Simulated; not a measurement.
Point defect Al on the Mo site in bcc Mo

Calculation: PBE, PAW (plane waves to 420 eV). Cell and caveats: 54-site cell; 4×4×4 shifted k-points; start: the Mo site; not converged in cell size; the relaxation kept the symmetry of the starting site.

Neighbours after relaxation, in Å: of the Al atom: Mo 2.77, Mo 2.77, Mo 2.77, Mo 2.77, Mo 2.77, Mo 2.77, Mo 2.77, Mo 2.77 (the shell may go on).

Formation energies E_f are those of the neutral cell. Chemical conditions: host crystal and elements as references (Δμ(Mo) = 0.00 eV, Δμ(Al) = 0.00 eV; Al taken from its element, since no compound that bounds it was computed at this level; only phases computed here count, gases as isolated molecules at 0 K). Reference phases: Al: fcc Al, Mo: bcc Mo.

| charge | moment (μB) | point group | largest move off a lattice site (Å) | E_f, host crystal and elements as references (eV) |
|---|---|---|---|---|
| 0 | not spin-polarised | Oh | 0.03 | -0.49 |

Point groups are those of the whole cell at tolerances of 0.03 and 0.1 Å ("near" where only the looser one holds); none is given for unsettled states.

All states together cost around 4 core-minutes (rough).
